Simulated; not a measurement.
The reference is CdF₂ in the fluorite structure (space group Fm-3m, No. 225).

```xyz
3
Lattice="0.0000 2.7407 2.7407 2.7407 0.0000 2.7407 2.7407 2.7407 0.0000" Properties=species:S:1:pos:R:3 pbc="T T T"
Cd     0.0000     0.0000     0.0000
F      1.3704     1.3704     1.3704
F      4.1111     4.1111     4.1111
```

Cartesian axes are those of the cell as printed.

All numbers come from PBE (PAW; 420 eV plane waves; spin-orbit coupling left out).

Strains are applied to the cell and any free atomic positions relax.

One change was made to it. Results:

```csv
quantity,base,after
band gap,2.92 eV,2.89 eV
"pressure (mean of the normal stresses, compression positive)",0.00 GPa,-0.46 GPa
```

### Question
What was done to the base?
A. uniaxial strain ε_zz = +2.00 %
B. uniaxial strain ε_zz = +0.50 %
C. uniaxial strain ε_zz = +1.00 %
D. uniaxial strain ε_zz = −2.00 %
E. uniaxial strain ε_zz = −0.50 %

### Answer
B, uniaxial strain ε_zz = +0.50 %. For comparison, the pressure in the other runs: uniaxial strain ε_zz = +1.00 % gives -0.91 GPa; uniaxial strain ε_zz = −0.50 % gives 0.47 GPa; uniaxial strain ε_zz = −2.00 % gives 1.98 GPa; uniaxial strain ε_zz = +2.00 % gives -1.77 GPa.

Whether these cells are dynamically stable was not tested.
